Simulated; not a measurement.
Start of a relaxation of (In,Cd)(P,S) alloy cell CdIn7P7S (zinc blende start), prepared with a machine-learned potential:

```yaml
crystal:
  lattice:
    - [-5.96066, 5.96083, 5.96067]
    - [5.96068, -5.96085, 5.96071]
    - [5.96083, 5.96102, -5.96069]
  atoms:
    - { symbol: In, position: [0.00175, 0.25004, 0.75117] }
    - { symbol: In, position: [0.99790, 0.49722, 0.49826] }
    - { symbol: Cd, position: [0.99903, 0.75058, 0.24918] }
    - { symbol: In, position: [0.24272, 0.99427, 0.74221] }
    - { symbol: In, position: [0.01070, 0.99927, 0.99839] }
    - { symbol: In, position: [0.25046, 0.24895, 0.50118] }
    - { symbol: In, position: [0.24927, 0.50076, 0.25154] }
    - { symbol: In, position: [0.49010, 0.74151, 0.73930] }
    - { symbol: In, position: [0.24796, 0.74966, 0.99871] }
    - { symbol: In, position: [0.49776, 0.99888, 0.50118] }
    - { symbol: In, position: [0.50221, 0.25083, 0.26064] }
    - { symbol: In, position: [0.75220, 0.50126, 0.74888] }
    - { symbol: In, position: [0.50144, 0.51328, 0.00195] }
    - { symbol: Cd, position: [0.74857, 0.74959, 0.49830] }
    - { symbol: In, position: [0.74872, 0.99701, 0.25789] }
    - { symbol: In, position: [0.75865, 0.25694, 0.00128] }
    - { symbol: P, position: [0.24949, 0.50037, 0.00056] }
    - { symbol: P, position: [0.24917, 0.74957, 0.74927] }
    - { symbol: P, position: [0.25135, 0.00186, 0.50161] }
    - { symbol: S, position: [0.50085, 0.24940, 0.00023] }
    - { symbol: P, position: [0.25052, 0.25009, 0.25073] }
    - { symbol: P, position: [0.50053, 0.50036, 0.74963] }
    - { symbol: P, position: [0.49809, 0.75014, 0.49966] }
    - { symbol: S, position: [0.74937, 0.00052, 0.99949] }
    - { symbol: P, position: [0.49909, 0.99941, 0.25020] }
    - { symbol: P, position: [0.75050, 0.25012, 0.74975] }
    - { symbol: P, position: [0.75046, 0.49872, 0.49983] }
    - { symbol: P, position: [0.99974, 0.74956, 0.99796] }
    - { symbol: P, position: [0.74924, 0.74967, 0.24881] }
    - { symbol: P, position: [0.00148, 0.00172, 0.75097] }
    - { symbol: P, position: [0.00005, 0.24908, 0.50008] }
    - { symbol: P, position: [0.00064, 0.49935, 0.25118] }
```

The numbers are results of PBE (plane waves to 420 eV, PAW), not measurements. No spin–orbit coupling. Its k-point mesh 3×3×3, Fermi–Dirac width 0.01 eV.

Held fixed: nothing of the cell; free forces relaxed under 0.03 eV/Å.

Task: What does it relax into, and how much energy is released?

Result: The energy falls by 0.043 eV, and the end has space group P1.

```yaml
crystal:
  lattice:
    - [-5.97236, 5.97032, 5.95809]
    - [5.97133, -5.97075, 5.95748]
    - [5.96821, 5.96660, -5.95852]
  atoms:
    - { symbol: In, position: [0.00132, 0.24940, 0.75101] }
    - { symbol: In, position: [0.99714, 0.49666, 0.49898] }
    - { symbol: Cd, position: [0.99989, 0.75061, 0.25013] }
    - { symbol: In, position: [0.24143, 0.99497, 0.74129] }
    - { symbol: In, position: [0.01176, 0.99730, 0.99716] }
    - { symbol: In, position: [0.25075, 0.24826, 0.50146] }
    - { symbol: In, position: [0.24922, 0.50255, 0.25361] }
    - { symbol: In, position: [0.48886, 0.74058, 0.73665] }
    - { symbol: In, position: [0.24483, 0.74834, 0.99829] }
    - { symbol: In, position: [0.49557, 0.99709, 0.49982] }
    - { symbol: In, position: [0.50338, 0.25208, 0.26272] }
    - { symbol: In, position: [0.75326, 0.50152, 0.74756] }
    - { symbol: In, position: [0.50273, 0.51666, 0.00393] }
    - { symbol: Cd, position: [0.74890, 0.75022, 0.49700] }
    - { symbol: In, position: [0.74857, 0.99361, 0.25808] }
    - { symbol: In, position: [0.76146, 0.25918, 0.00265] }
    - { symbol: P, position: [0.24791, 0.49971, 0.00106] }
    - { symbol: P, position: [0.24998, 0.75151, 0.75167] }
    - { symbol: P, position: [0.25041, 0.00128, 0.50044] }
    - { symbol: S, position: [0.50293, 0.25197, 0.00251] }
    - { symbol: P, position: [0.24991, 0.25122, 0.25097] }
    - { symbol: P, position: [0.50183, 0.50007, 0.74950] }
    - { symbol: P, position: [0.50111, 0.75117, 0.49916] }
    - { symbol: S, position: [0.74897, 0.99879, 0.99821] }
    - { symbol: P, position: [0.49742, 0.99747, 0.24713] }
    - { symbol: P, position: [0.74866, 0.24818, 0.74779] }
    - { symbol: P, position: [0.75158, 0.50225, 0.49929] }
    - { symbol: P, position: [0.99782, 0.74786, 0.99975] }
    - { symbol: P, position: [0.75255, 0.74876, 0.25003] }
    - { symbol: P, position: [0.99899, 0.00110, 0.74889] }
    - { symbol: P, position: [0.00046, 0.24866, 0.49977] }
    - { symbol: P, position: [0.00037, 0.50096, 0.25350] }
```
